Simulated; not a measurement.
Substrate model: Si(111) 1x1 surface, 6 top atoms, 3 bilayers, bottom bilayer H-capped and fixed, every top atom capped by Br; cell 11.5 x 6.6 Å; about 7 Å thick over the host's atoms, 18 atoms held. The numbers are results of PBE-D3(BJ) (plane waves to 420 eV, PAW), not measurements. Sampling: 1x2x1 k points. Some slab states were started with spin and the others were run without it. No spin-orbit coupling. Slab thickness, cell and mesh are as stated and are not converged limits. No zero-point or entropy terms are included. Each state was relaxed from one prepared geometry.

One SiH3 a cell is brought to Si(111):Br. Relaxed result near the molecule:

```
atom    x (Å)  y (Å)   z (Å)
------  -----  -----  ------
Br(31)  5.629  3.604  13.208
Si(d0)  6.525  2.112  14.606
H(d1)   7.984  2.019  14.332
H(d2)   6.287  2.602  15.994
H(d3)   5.860  0.797  14.394
```

### Question
What has SiH3 done to the surface, what is the energy of this state against the free SiH3 and the slab before, and how much of it is dispersion?

### Answer
SiH3 has pulled Br(31) off the surface: an SiH3Br molecule now lies over a Si atom that has lost its cap. The energy is therefore that of Br abstraction, with the product still near the surface, and not of SiH3 sticking to an intact surface. It is -0.99 eV (negative: downhill); the D3 term gives -0.16 eV of it, the free SiH3 being spin-polarised. The new bond, Br(31)-Si(d0), is 2.23 Å long.
